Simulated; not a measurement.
Data:

```
CELL_PARAMETERS angstrom
      0.00000     2.15861     2.15861
      2.15861     0.00000     2.15861
      2.15861     2.15861     0.00000
ATOMIC_POSITIONS crystal
  N  0.00000 0.00000 0.00000
  Zr 0.50000 0.50000 0.50000
```

No spin polarisation.

Level of theory: r2SCAN/PAW, no SOC. Settings: 22×22×22 k-points, 0.1 eV Fermi–Dirac smearing.

Task: Estimate the band gap.

Result: Zero.

Task: What pressure does the calculation give?

Result: 69.8 GPa.

Task: Estimate the space group.

Result: Fm-3m (No. 225).

The cells carry an imposed strain or load. No phonon test of stability was made. All final runs are without spin polarisation. The cell was made from ZrN in the rock salt structure (space group Fm-3m, No. 225) by this change: isotropic strain −5.87 %.
